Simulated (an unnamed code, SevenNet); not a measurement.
Equilibrium lattice constant a of C (R-3m, No. 166, 4 atoms in the cell; start mp-2516584; another form than the element's usual one) at several levels of theory

No measured value is used here.

| level (code) | value (Å) |
|---|---|
| SevenNet-l3i5 | 2.468 |
| LDA (unnamed code) | … |
| PBE (unnamed code) | 2.466 |
| PBE-D3(BJ) (unnamed code) | 2.465 |
| r²SCAN (unnamed code) | 2.456 |
| PBE0 (unnamed code) | … |

### Question
Some entries are withheld; supply them.

### Answer

- LDA (unnamed code), value (Å): 2.444
- PBE0 (unnamed code), value (Å): 2.449

The crystal is a stacking of flat, graphite-like sheets, and a lies in the sheets. The sheets are bound only weakly, so the spacing between them differs far more between the levels than a does. SevenNet-l3i5, PBE, PBE-D3(BJ), PBE0: the relaxation could not lower the start's symmetry, so the cell can be a saddle point above a distorted one. Cutoffs and k meshes differ between the levels. The unnamed code's density-functional and Hartree–Fock values are scalar-relativistic unless marked +SOC, with PAW data made under PBE.

Machine-learned potentials (SevenNet-l3i5) are trained on DFT data: a solid inside that data is no test of them.

A start named mp-… is a Materials Project structure, which need not be a measured phase.
